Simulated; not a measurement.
Seebeck coefficient (μV/K, mean over directions) of p-type Na₂S (Fm-3m) against carrier density, PBEsol, rigid bands. Computed gap 2.43 eV; densities at which minority carriers matter at this gap, or further valleys turn the trend, are left out. Conductivity mass 2.8 mₑ (harmonic mean over directions), N_v = 9.7e20 cm⁻³ at 300 K.

| hole density | 300 K | 500 K |
|---|---|---|
| 1e16 cm⁻³ | 1190 | 1251 |
| 1e17 cm⁻³ | 992 | … |
| 1e18 cm⁻³ | 793 | 854 |
| 3e18 cm⁻³ | 699 | … |
| 1e19 cm⁻³ | 595 | 656 |
| 3e19 cm⁻³ | 501 | 561 |
| 1e20 cm⁻³ | 397 | 458 |
| 3e20 cm⁻³ | 304 | 364 |
| 1e21 cm⁻³ | 206 | 262 |

Problem. Some entries are withheld; supply them.

Solution. 
- 1e17 cm⁻³, 500 K: 1053
- 3e18 cm⁻³, 500 K: 760

Rigid bands with a gap fixed in temperature, one relaxation time for all states, no polarons or phonon drag, and whether or not such doping can be reached. Spin-orbit coupling is left out; where it splits the top of the valence band, N_v and the p-type Seebeck coefficient come out somewhat high without it.

Formula and space group known from diffraction (Crystallography Open Database), not checked to be the room-temperature form: Na2S (Fm-3m).
